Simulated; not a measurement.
The parent structure is Mg$_{3}$Sb$_{2}$ (space group P-3m1, No. 164; a = 4.596 Å, c = 7.272 Å).

The other end (x = 1) is Na3Sb2 (space group P-3m1, No. 164; a hypothetical phase, not in the database extracts checked): 33.22 Å³/atom, gap zero; this end may not be an ambient phase.

Level of theory: PBE (PAW; 420 eV plane waves; no spin-orbit coupling).

Na replaces a fraction x of Mg; each row is one arrangement (x, atoms in the cell, starting space group or random), fully relaxed.

One change was made to it. Results:

```tsv
quantity	base	after
mixing energy (to 0.01 eV only: unlike meshes or grids) (against an end that may be hypothetical)	–	+0.03 eV/atom
band gap	0.15 eV	zero
deviation of the volume from the linear (Vegard-type) interpolation	–	-1.9 %
```

Question: Which of these changes matches the shifts?
A. x(Na) = 0.333, 10 atoms, Pm
B. x(Na) = 0.167, 10 atoms, Pm
C. x(Na) = 0.5, 10 atoms, P3m1 (arrangement A)

Answer: B, x(Na) = 0.167, 10 atoms, Pm. For comparison, the deviation of the volume from the linear in the other runs: x(Na) = 0.333, 10 atoms, Pm gives +1.2 %; x(Na) = 0.5, 10 atoms, P3m1 (arrangement A) gives -3.9 %.

These are small ordered cells, not random alloys; other orderings at the same x differ. With Sb present, leaving out spin-orbit coupling can change the band edges. Stability against distortions was not tested. All final runs are without spin polarisation. An odd electron count without spin: NaMg5Sb4, Na3Sb2 and Na3Mg3Sb4. Na3Sb2 changed shape or symmetry markedly on relaxing and may have left the parent's structure type. Under x(Na) = 0.5, 10 atoms, P3m1 the cell changed shape so far that it is another structure. Under x(Na) = 0.333, 10 atoms, Pm the cell, right-angled at the start, sheared strongly on relaxing and may also have left the parent's structure type. A zero or small gap of Mg3Sb2 and NaMg2Sb2 can be the functional's error rather than a property of the material.
